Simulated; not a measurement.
H on the 1x1 (0001) surface of hcp Ru, one in a 3x3 cell, energies for each (57.7 Å²). Energies are against ½ H2(g), without zero-point or thermal terms; each row is named by its start.

Level of theory: PBE (plane waves to 420 eV, PAW).

Q: Which site binds most strongly?
(A) hollow Ru-Ru-Ru over Ru at depth 2.1 Å
(B) top Ru
(C) hollow Ru-Ru-Ru

A: C, hollow Ru-Ru-Ru. Adsorption energies: hollow Ru-Ru-Ru -0.64 eV; hollow Ru-Ru-Ru over Ru at depth 2.1 Å -0.59 eV; top Ru -0.17 eV.
